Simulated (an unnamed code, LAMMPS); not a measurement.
# How the lattice parameter c of Si (model structure, started from the lonsdaleite type, P6₃/mmc, No. 194, 4 atoms in the cell) moves with the method

No measured value is used here.

```
level (code)                                  value (Å)
--------------------------------------------  ---------
SNAP Si_Zuo_JPCA2020.quadratic.snap (LAMMPS)      6.280
LDA (unnamed code)                                      6.290
PBE (unnamed code)                                      6.366
PBE-D3(BJ) (unnamed code)                                 ___
r²SCAN+rVV10 (unnamed code)                             6.334
```

Question: Fill in the missing entries.

Answer: 
- PBE-D3(BJ) (unnamed code), value (Å): 6.313

Cutoffs differ between the levels. The unnamed code's density-functional and Hartree–Fock values are scalar-relativistic unless marked +SOC, with PAW data made under PBE.

Machine-learned potentials (SNAP Si_Zuo_JPCA2020.quadratic.snap) are trained on DFT data: a solid inside that data is no test of them.

A model structure was made by putting elements into a prototype or built by hand; it is no filed structure, need not be a known phase, and can be a saddle point held by its symmetry.
